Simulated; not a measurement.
What x(Te) = 0.667, 10 atoms, C2/m does to Bi2Se3

Take Bi$_{2}$Se$_{3}$ in the Bi2Te3 type structure (space group R-3m, No. 166; a = 4.144 Å, c = 28.448 Å (hexagonal axes)) as the base.

The other end (x = 1) is Bi$_{2}$Te$_{3}$ (space group R-3m, No. 166): 33.65 Å³/atom, gap 0.26 eV.

One thing is altered: a fraction x = 0.667 of the Se sites is given to Te, ordered in a cell of 10 atoms (starting symmetry C2/m) and fully relaxed.

The values are results of PBE-D3(BJ) (plane waves to 420 eV, PAW, spin-orbit coupling left out), not measurements. Settings: 8×8×5 k-points, 0.05 eV Fermi–Dirac smearing, for the changed cell.

The volume per atom rises by 3.85 Å³ (28.21 Å³ → 32.06 Å³) and the density grows by 0.08 g/cm³, from 7.71 g/cm³ to 7.79 g/cm³. The shortest interatomic distance grows by 0.008 Å (2.863 Å → 2.871 Å) and the band gap falls by 0.02 eV, from 0.16 eV to 0.14 eV. The gap character (in this cell's own zone, which can be folded) is still direct at Γ and the valence-band top at Γ (three highest levels, from the VBM) changes from 0.00, -1.25, -1.25 eV to 0.00, -0.83, -0.83 eV. The mixing energy is +0.02 eV/atom (to 0.01 eV only: unlike meshes or grids) and the deviation of the volume from the linear (Vegard-type) interpolation comes out as +0.7 %. The bowing parameter b of this ordering, from Eg = [1−x] Eg[0] + x Eg[1] − b x [1−x], comes out as 0.4 eV.

These are small ordered cells, not random alloys; other orderings at the same x differ. With Bi and Te present, leaving out spin-orbit coupling can change the band edges. No phonon test of stability was made. The zero or small gap of Bi2Te2Se, Bi2Se3 and Bi2Te3 can change with the level of theory. Labels are those of the standard path for the cell's own space group.

The program is a first-principles code.
